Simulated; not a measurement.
Output of an unnamed-code run (abridged):

```
WARN dft: RAYON_NUM_THREADS=1 ignored (pool sized by the plan → 1); use --threads N
Pseudopotentials: kind: paw
Pseudopotential: Zn, paw, valence charge 12
Pseudopotential: Sn, paw, valence charge 14
Pseudopotential: P, paw, valence charge 5
Crystal: 8 atoms, lattice volume = 183.313 Å³
Basis set: ecut = 420 eV, 3603 PW (Γ), exchange–correlation on 96×96×96 points (8 copies of the dense FFT grid, shifted against one another)
Bands: 44, of which v1, the nominal top of the filled ones, is band 36 counted from 1 (35 counted from 0)
Symmetry: 2 space group operations
Space group: C2 (ITA 5), of the structure as read, at distance tolerance 5.7e-5 Å
k-points: 24 of 64 (time reversal used)
Initial density: superposition of atomic densities (neutral atoms: chi_scale 0, normalization atom), corrected by the library's trained network
Initial wavefunctions: pseudopotential atomic-orbital guess
Eigensolver: davidson
Functional: x = pbe(κ = 0.804, μ = 0.2195149727645171), c = pbe(β = 0.06672455060314922)
SCF iter   1: F=—  HF=-21710.868556 eV  |F-HF|=—  |Δ(HF+E_count)|=         —  Δρ=7.06e-4  dr2=8.13e-4  ethr=1.77e-3  ⟨swp⟩=9.7  Hψ=5376  notcnv=0
all-band conjugate gradients solve this SCF's bands
preconditioner: auto → Resta (q_TF=auto, 2.335 Å⁻¹)
SCF iter   2: F=—  HF=-21710.866908 eV  |F-HF|=—  |Δ(HF+E_count)|=   1.65e-3  Δρ=4.81e-4  dr2=5.15e-4  ethr=1.13e-6  ⟨swp⟩=3.0  Hψ=2484  notcnv=0  defer=71
SCF iter   3: F=—  HF=-21710.866839 eV  |F-HF|=—  |Δ(HF+E_count)|=   6.92e-5  Δρ=2.84e-4  dr2=1.57e-4  ethr=7.15e-7  ⟨swp⟩=2.2  Hψ=1859  notcnv=0  defer=71
SCF iter   4: F=—  HF=-21710.866898 eV  |F-HF|=—  |Δ(HF+E_count)|=   5.89e-5  Δρ=1.35e-4  dr2=4.14e-5  ethr=2.18e-7  ⟨swp⟩=2.0  Hψ=1847  notcnv=0  defer=71
SCF iter   5: F=—  HF=-21710.866883 eV  |F-HF|=—  |Δ(HF+E_count)|=   1.46e-5  Δρ=5.17e-5  dr2=7.98e-6  ethr=5.75e-8  ⟨swp⟩=2.0  Hψ=1507  notcnv=0  defer=71
SCF iter   6: F=—  HF=-21710.866882 eV  |F-HF|=—  |Δ(HF+E_count)|=   6.26e-7  Δρ=2.39e-5  dr2=2.07e-6  ethr=1.11e-8  ⟨swp⟩=2.5  Hψ=1873  notcnv=0  defer=71
SCF iter   7: F=-21710.866882 eV  HF=-21710.866882 eV  |F-HF|=1.13e-10  |Δ(HF+E_count)|=   3.27e-7  Δρ=3.47e-6  dr2=2.96e-8  ethr=1.39e-10  ⟨swp⟩=11.2  Hψ=5976  notcnv=0
SCF 1 converged in 7 iterations: F = -21710.866882 eV  dr2 = 2.96e-8
SCF converged after 7 iterations
Free energy (F): -21710.866882 eV
Harris-Foulkes:  -21710.866882 eV  (|F-HF|=1.13e-10)
Internal energy: -21710.866882 eV  (E = F + TS)
E sigma→0 (E₀):  -21710.866882 eV
Fermi energy:    7.500190 eV
--- Per-component energies (eV) ---
  E_band       = -213.047818
  E_kinetic    = 914.871086
  E_local      = -6400.908572  (includes V_loc(G=0)·N_el)
  E_nonlocal   = 1295.449044
  E_hartree    = 3025.273883
  E_xc         = -1283.378015
  E_vxc        = -536.804912  (∫ρ·V_xc dr)
  E_paw        = -14207.373075  (= ΣΔE_a)
  E_vpaw       = -1536.193598  (= ΣTr[D̂ρ^β])
  E_aug_tail   = -0.000694  (compensation charges beyond the density's cutoff)
  E_ewald      = -5054.800540
  E_smearing   = -0.000000  (= −TS)
  E_closure    = -0.000000  (closes the sum)
  Σ components = -21710.866882   (vs F -21710.866882, Δ=0.00e0)
--- Forces (eV/Å), atoms counted from 1 ---
  atom   1  Zn     0.00000000     0.00000000    -0.34228167
  atom   2  Zn     0.00000000     0.00000000     0.02768377
  atom   3  Sn     0.00000000     0.00000000    -0.07971907
  atom   4  Sn     0.00000000     0.00000000     0.05502654
  atom   5  P     -0.13423776     0.06903375     0.08152837
  atom   6  P     -0.07935217     0.00031433     0.08811716
  atom   7  P      0.13423776    -0.06903375     0.08152837
  atom   8  P      0.07935217    -0.00031433     0.08811716
  max |Σ_I F_I| component: 6.21e-7 eV/Å
--- Stress (GPa, compression-positive) ---
        1.065368       0.213462       0.000000
        0.213462       0.998136       0.000000
        0.000000       0.000000       0.958376
  P = ⅓ Tr σ = 1.0073 GPa (10.073 kbar)
  The stress holds the Pulay correction. Without it, at fixed plane waves, as pw.x and ABINIT print it: P = 0.9568 GPa
--- Band table (eV; the first three rows and the last of 24) ---
  k-point 0: bands = ["-14.4522", "-14.4521", "-14.4513", "-14.4339", "-14.4232", "-14.4225", "-14.3921", "-14.3877", "-14.3831", "-14.3787", "-5.1128", "-2.8025", "-2.7879", "-2.7247", "-0.6832", "0.3413", "0.3432", "0.3560", "0.4361", "0.4663", [...]
  k-point 1: bands = ["-14.4532", "-14.4507", "-14.4457", "-14.4359", "-14.4271", "-14.4259", "-14.3893", "-14.3860", "-14.3834", "-14.3796", "-4.7083", "-3.2342", "-3.0944", "-2.8139", "-0.3265", "0.1167", "0.3475", "0.3538", "0.4844", "0.4901", [...]
  k-point 2: bands = ["-14.4509", "-14.4508", "-14.4388", "-14.4381", "-14.4316", "-14.4313", "-14.3853", "-14.3851", "-14.3825", "-14.3823", "-3.8402", "-3.8297", "-3.2429", "-3.2248", "-0.0096", "0.0007", "0.3574", "0.3635", "0.4928", "0.5001", [...]
  k-point 23: bands = ["-14.4582", "-14.4571", "-14.4431", "-14.4428", "-14.4172", "-14.4161", "-14.3935", "-14.3931", "-14.3778", "-14.3775", "-4.2980", "-4.2338", "-2.8325", "-2.7554", "-0.0890", "-0.0574", "0.3703", "0.3914", "0.4009", "0.4209", [...]
```

The structure:

```
CELL_PARAMETERS angstrom
     -2.83787     2.83787     5.69048
      2.83787    -2.83787     5.69048
      2.83787     2.83787    -5.69048
ATOMIC_POSITIONS crystal
  Zn 0.75439 0.25439 0.50000
  Zn 0.00000 0.00000 0.00000
  Sn 0.25000 0.75000 0.50000
  Sn 0.50000 0.50000 0.00000
  P  0.37500 0.35362 0.47862
  P  0.64638 0.12500 0.02138
  P  0.87500 0.89638 0.52138
  P  0.10362 0.62500 0.97862
```

### Question
Write an input that gives this output.

### Answer
Other spellings and defaults could give the same log, and not every line can be read from it. The input that was run (DFT, PBE, plane waves, default PAW files):

Unnamed-code input:
```yaml
# ZnSnP2
crystal:
  lattice:
    - [-2.837869, 2.837869, 5.690481]
    - [2.837869, -2.837869, 5.690481]
    - [2.837869, 2.837869, -5.690481]
  atoms:
    - { symbol: Zn, position: [0.754393, 0.254393, 0.500000] }
    - { symbol: Zn, position: [0.000000, 0.000000, 0.000000] }
    - { symbol: Sn, position: [0.250000, 0.750000, 0.500000] }
    - { symbol: Sn, position: [0.500000, 0.500000, 0.000000] }
    - { symbol: P, position: [0.375000, 0.353620, 0.478620] }
    - { symbol: P, position: [0.646380, 0.125000, 0.021380] }
    - { symbol: P, position: [0.875000, 0.896380, 0.521380] }
    - { symbol: P, position: [0.103620, 0.625000, 0.978620] }
basis:
  ecutwfc: 420.0 eV
kpoints:
  mp_grid:
    grid: [4, 4, 4]
hamiltonian:
  xc: pbe
  pseudopotentials:
    kind: paw
scf:
  occupations:
    method: fermi_dirac
    width: 0.02 eV
output:
  forces: true
  eigenvalues: true
  stress: true
```

The starting cell comes from a database of computed structures (which also holds hypothetical and non-ambient phases and stackings), without a prior relaxation at this level. Its lattice was rescaled by up to half a per cent. One atom was moved a little off its site on purpose. The unnamed code's pressure includes its estimate of the finite-basis (Pulay) stress.

The unnamed code is a first-principles code.
